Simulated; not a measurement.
# ZnCu: response to strain

The parent structure is ZnCu in the CsCl type structure (space group Pm-3m, No. 221; a = 2.964 Å; relaxed with 0.1 eV smearing). Axes: x, y, z lie along the cube axes.

Strains are applied to the cell and any free atomic positions relax; under biaxial strain the out-of-plane vector relaxes too.

Computed with PBE (plane waves to 420 eV, PAW, spin-orbit coupling left out).

Notes on the quantities. energy relative to the base: free energy F.

```csv
"biaxial strain, plane normal [111], relaxed out of plane (%)",energy relative to the base (meV/atom)
-2.5,14.0
-2.08,9.6
-1.67,6.1
-1.25,?
-0.83,1.5
-0.42,0.4
0,0.0
```

Q: Fit ΔE = Aε² + Bε³ (ε in %) to the rows shown and predict the withheld row.

A: Least squares on the printed values gives A = 2.10 and B = -0.055 meV/atom (largest residual 0.0 meV/atom); this predicts 3.4 meV/atom, and the run gives 3.4 meV/atom, in agreement.

No phonon test of stability was made. All final runs are without spin polarisation.

The program is a quantum-chemistry and plane-wave code.
